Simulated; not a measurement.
Consider AlSb in the zinc blende structure (space group F-43m, No. 216; a = 6.157 Å). Axes: x, y, z lie along the cube axes.

Calculations: unnamed code, PBEsol, PAW, cutoff 420 eV, spin-orbit coupling left out.

Base values:

| Item | Value |
|---|---|
| Band gap | 1.14 eV |

Perturbation: uniaxial strain ε_zz = −1.01 %, all other strain components held at zero, atoms relaxed at fixed cell.

**Question.** What happens to the band gap and energy relative to the base?

**Answer.** The band gap drops by 0.09 eV (1.14 eV → 1.05 eV); the energy goes up by 0.8 meV/atom.

Spin-orbit coupling, missing from the scalar runs, can matter with Sb. No phonon test of stability was made.
